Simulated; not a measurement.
## Carrier properties of ZnS under load (space group P6_3mc)

Input:

```
CELL_PARAMETERS angstrom
      3.83689     0.00000     0.00000
     -1.91844     3.32284     0.00000
      0.00000     0.00000     6.28988
ATOMIC_POSITIONS crystal
  Zn 0.33333 0.66667 0.00020
  Zn 0.66667 0.33333 0.50020
  S  0.33333 0.66667 0.37480
  S  0.66667 0.33333 0.87480
```

The numbers are results of r2SCAN with spin-orbit coupling, rigid bands (plane waves, PAW), not measurements. Condition of this run: hydrostatic pressure of -3 GPa (compression positive) (the target of the relaxation). Geometry: cell and atoms relaxed with PBEsol, then loaded as said.

```json
{
  "band_gap": "2.65 eV",
  "electron conductivity mass (300 K, dilute)": "0.21 (x), 0.21 (y), 0.185 (z) mₑ",
  "hole conductivity mass (300 K, dilute)": "1.08 (x), 1.08 (y), 1.56 (z) mₑ",
  "effective density of states N_c (300 K)": "2.2e18 cm⁻³",
  "effective density of states N_v (300 K)": "3.9e19 cm⁻³",
  "density_of_states_mass_electrons": "0.199 mₑ",
  "density_of_states_mass_holes": "1.33 mₑ",
  "Seebeck coefficient, n-type 1e19 cm⁻³, 300 K": "-116 μV/K",
  "Seebeck coefficient, p-type 1e19 cm⁻³, 300 K": "367 μV/K"
}
```

Rigid bands; masses and Seebeck coefficients take one relaxation time τ for all states and one kind of carrier; polarons and phonon drag are left out. Geometry: cell and atoms relaxed with PBEsol.

ZnS under load (space group P6_3mc) is not the form stable at room temperature and pressure; it is a metastable, high-pressure, high- or low-temperature or hypothetical form.
